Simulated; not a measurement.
## Short convergence ladders for the (100) slab of KZnF3 (cut from a parent of space group no. 221; 10 atoms in the cell)

```xyz
10
Lattice="4.0621 0.0000 0.0000 0.0000 4.0621 0.0000 0.0000 0.0000 20.0933" Properties=species:S:1:pos:R:3 pbc="T T T"
K      0.0000     0.0000     9.0311
Zn     2.0311     2.0311     7.0000
F      0.0000     2.0311     7.0000
F      2.0311     2.0311     9.0311
F      2.0311     0.0000     7.0000
K      0.0000     0.0000    13.0933
Zn     2.0311     2.0311    11.0622
F      0.0000     2.0311    11.0622
F      2.0311     2.0311    13.0933
F      2.0311     0.0000    11.0622
```

Base method: PBE (plane waves, PAW).

Base settings: basis.ecutwfc = 420 eV; kpoints.mp_grid.grid = 6 6 1; hamiltonian.xc = pbe; hamiltonian.pseudopotentials = {kind: paw} (the program's default PAW files); scf.occupations.method = fermi_dirac; scf.occupations.width = 0.01 eV.

The count of work is k-points × plane waves × bands × iterations; it is no time. Core times come from one kind of shared machine, to one figure; runs under 30 s give none.

**The vacuum**

The mesh stays at the base's, so the ladder's end is converged at best in this setting alone.

Only quantities that move along the ladder and can be compared are tabulated.

| vacuum between outermost atoms (Å) | free energy less the last step's (meV/atom) | largest difference of a force vector from the last step's (eV/Å) | gap on the mesh (eV) | count of work / last |
|---|---|---|---|---|
| 3.0 | -32.35 | 0.352 | 2.842 | 0.25 |
| 4.0 | -8.83 | 0.240 | 2.546 | 0.36 |
| 5.0 | -3.23 | 0.214 | 2.569 | 0.31 |
| 6.0 | -1.79 | 0.180 | 2.659 | 0.34 |
| 7.0 | -1.33 | 0.152 | 2.739 | 0.36 |
| 8.0 | -1.04 | 0.130 | 2.797 | 0.39 |
| 10.0 | -0.79 | 0.097 | 2.871 | 0.45 |
| 12.0 | -0.61 | 0.074 | 2.918 | 0.50 |
| 14.0 | -0.47 | 0.057 | 2.951 | 0.56 |
| 17.0 | -0.32 | 0.039 | 2.986 | 0.64 |
| 20.0 | -0.19 | 0.026 | 3.011 | 0.72 |
| 25.0 | -0.05 | 0.010 | 3.040 | 0.86 |
| 30.0 | 0.00 | 0.000 | 3.060 | 1.0 |

Smallest vacuum between outermost atoms (Å) that holds the free energy within 2 meV/atom of the last step, with all finer ones: 6.0, at 0.34 of the last step's count of work; the step before is off by 3.2 meV/atom.

Smallest vacuum between outermost atoms (Å) that holds the forces within 0.02 eV/Å: not settled: the last two steps still differ by 0.010 eV/Å, over half the tolerance, so the ladder does not show it.

Smallest vacuum between outermost atoms (Å) that holds the gap on the mesh within 0.01 eV: not settled: the last two steps still differ by 0.019 eV, over half the tolerance, so the ladder does not show it.

**The k-point mesh**

Only quantities that move along the ladder and can be compared are tabulated.

```tsv
kpoints.mp_grid.grid	free energy less the last step's (meV/atom)	largest difference of a force vector from the last step's (eV/Å)	gap on the mesh (eV)	count of work / last
2 2 1	-1.71	0.020	2.972	0.083
3 3 1	0.00	0.001	3.493	0.083
4 4 1	0.04	0.000	2.951	0.17
5 5 1	0.01	0.000	3.166	0.17
6 6 1	-0.01	0.000	2.951	0.28
7 7 1	0.02	0.000	3.064	0.28
8 8 1	0.01	0.000	2.951	0.42
10 10 1	0.00	0.000	2.951	0.58
11 11 1	0.00	0.000	2.998	0.58
13 13 1	0.00	0.000	2.984	0.78
15 15 1	0.00	0.000	2.976	1.0
```

Coarsest kpoints.mp_grid.grid that holds the forces within 0.005 eV/Å of the last step, with all finer ones: 3 3 1, at 0.083 of the last step's count of work; the step before is off by 0.020 eV/Å.

Coarsest kpoints.mp_grid.grid that holds the free energy within 0.5 meV/atom of the last step, with all finer ones: 3 3 1, at 0.083 of the last step's count of work; the step before is off by 1.7 meV/atom.

The gap on the mesh jumps up and down from mesh to mesh; it is no smooth measure of convergence.

**The depth of the slab**

On a (100) slab of KZnF3 (cut from a parent of space group no. 221; 5 atoms in the cell), and deeper slabs.

The mesh stays at the base's, so the ladder's end is converged at best in this setting alone.

Only quantities that move along the ladder and can be compared are tabulated.

```csv
atoms,gap on the mesh (eV),count of work / last,core time / last (rough)
5,3.412,0.057,–
10,2.951,0.14,–
15,2.791,0.26,–
20,2.664,0.40,0.3
25,2.559,0.57,0.4
30,2.470,0.77,0.7
35,2.394,1.0,1
```

Smallest size that holds the gap on the mesh within 0.1 eV: not settled: the last two steps still differ by 0.076 eV, over half the tolerance, so the ladder does not show it.

On the base run: the starting cell has typed, rounded lattice constants, without a prior relaxation at this level. The slab is cut from that crystal, and its faces are unrelaxed. Its lattice was rescaled by up to half a per cent. Spin polarisation is off, though cut faces can carry moments; a gap of a slab can lie between surface states. The two faces of this cut differ, and no dipole correction was used.

Left out of this page: 1 run of the series outside the window shown, repeating another row's setting, or not comparable.

Keys are those of the program.
